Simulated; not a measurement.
A structure of HfS2 on HfS2 on HfS2 on HfS2 (HfS2 octahedral (1T); facing atoms over hollows or bridges) off equilibrium:

```
CELL_PARAMETERS angstrom
      3.61773     0.00000     0.00000
     -1.80887     3.13305     0.00000
      0.00000     0.00000    38.90000
ATOMIC_POSITIONS crystal
  S  0.66667 0.33333 0.23136
  Hf 0.00000 0.00000 0.26864
  S  0.33333 0.66667 0.30591
  S  0.00000 0.00000 0.38560
  Hf 0.66667 0.33333 0.42288
  S  0.33333 0.66667 0.46015
  S  0.66667 0.33333 0.53985
  Hf 0.00000 0.00000 0.57712
  S  0.33333 0.66667 0.61440
  S  0.00000 0.00000 0.69409
  Hf 0.66667 0.33333 0.73136
  S  0.33333 0.66667 0.76864
```

Level of theory: PBE+D3(BJ) (plane waves to 420 eV, PAW). No spin–orbit coupling. Its k-point mesh 9×9×1, Fermi–Dirac width 0.01 eV. A dipole correction is on.

### Question
What forces act on the atoms (eV/Å, in the order given)?

### Answer
```
atom     Fx     Fy      Fz
----  -----  -----  ------
S1    0.000  0.000  -0.056
Hf2   0.000  0.000   0.041
S3    0.000  0.000   0.075
S4    0.000  0.000  -0.060
Hf5   0.000  0.000  -0.003
S6    0.000  0.000   0.067
S7    0.000  0.000  -0.063
Hf8   0.000  0.000  -0.005
S9    0.000  0.000   0.064
S10   0.000  0.000  -0.075
Hf11  0.000  0.000  -0.045
S12   0.000  0.000   0.059
```
